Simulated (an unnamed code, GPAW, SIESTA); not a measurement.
One structure in several programs: LiFeAs (P1, 6 atoms in the cell)

Self-consistent single point, at a second geometry (atoms moved at random). First geometry:

```
CELL_PARAMETERS angstrom
      3.67266     0.00000     0.00000
      0.00000     3.67266     0.00000
      0.00000     0.00000     6.57666
ATOMIC_POSITIONS crystal
  Li 0.50000 0.00000 0.84347
  Li 0.00000 0.50000 0.15653
  Fe 0.00000 0.00000 0.50000
  Fe 0.50000 0.50000 0.50000
  As 0.50000 0.00000 0.24916
  As 0.00000 0.50000 0.75084
```
Moments meant for the start (each program seeds them in its own way; μB, in the order of the atoms Li Li Fe Fe As As): 0.0 0.0 4.0 4.0 0.0 0.0.

Second geometry:
```
CELL_PARAMETERS angstrom
      3.67266     0.00000     0.00000
      0.00000     3.67266     0.00000
      0.00000     0.00000     6.57666
ATOMIC_POSITIONS crystal
  Li 0.49377 0.99264 0.84626
  Li 0.00028 0.50704 0.15237
  Fe 0.99884 0.98588 0.50565
  Fe 0.50645 0.51077 0.49262
  As 0.51526 0.97835 0.24678
  As 0.98540 0.52532 0.75633
```
Moments meant for the start (each program seeds them in its own way; μB, in the order of the atoms Li Li Fe Fe As As): 0.0 0.0 4.0 4.0 0.0 0.0.

Shared settings, as the unnamed code writes them: kpoints.mp_grid.grid = 5 5 3; scf.occupations.method = fermi_dirac; scf.occupations.width = 0.1 eV. Potentials and cutoffs stand in the table.

| code | model | ΔF from the first geometry (meV/atom) | pressure (GPa) | largest force (eV/Å) | size of the net moment (μB/atom) | cutoff |
|---|---|---|---|---|---|---|
| GPAW | PBEsol, GPAW PAW datasets PBEsol (made by gpaw-setup) | 36.2 | -4.99 | 1.401 | 0.66 | 800 eV |
| SIESTA | GGA PBEsol, numerical atomic orbitals DZP, PseudoDojo PBEsol standard norm-conserving potentials (rewritten from UPF to PSML) | 31.5 | -3.46 | 1.139 | 0.74 | grid 300 Ry |
| unnamed code | PBEsol, PAW files made with PBE | 35.9 | -5.69 | 1.453 | 0.66 | default |

Size of the force on each atom (eV/Å): Sizes of forces hide their directions.

| code | Li1 | Li2 | Fe3 | Fe4 | As5 | As6 |
|---|---|---|---|---|---|---|
| GPAW | 0.293 | 0.299 | 1.042 | 1.092 | 1.173 | 1.401 |
| SIESTA | 0.320 | 0.326 | 1.076 | 1.139 | 0.917 | 1.061 |
| unnamed code | 0.291 | 0.297 | 0.985 | 1.035 | 1.227 | 1.453 |

All three runs are ferromagnetic, as started; other magnetic orders were not searched systematically. Real LiFeAs is a superconductor without magnetic order, so these values belong to the ferromagnetic state and not to the material's ground state.

The spread over the programs that give each value: ΔF from the first geometry within 4.7 meV/atom; pressure within 2.23 GPa; largest force within 0.314 eV/Å; size of the net moment within 0.08 μB/atom.

SIESTA uses small atom-centred bases, whose incompleteness enters pressures, forces and empty levels differently from a plane-wave cutoff. The unnamed code's pressure is given at a fixed set of plane waves, as the other plane-wave codes print theirs; with its correction for the finite basis it is -5.64 GPa. In the pressure, SIESTA (by 1.88) lies more than 1 GPa from the median of the plane-wave programs. In the force vectors, SIESTA (by 0.699) lies more than 0.08 eV/Å from the median of the plane-wave programs.

The shared mesh is coarse (it stands for a supercell whose shortest vector is 18 Å), so the values are not converged in it.

The starting cell comes from a database of computed structures (which also holds hypothetical and non-ambient phases and stackings), without a prior relaxation at this level. For this run, on top of that: atoms moved at random.

Keys are those of the unnamed code.
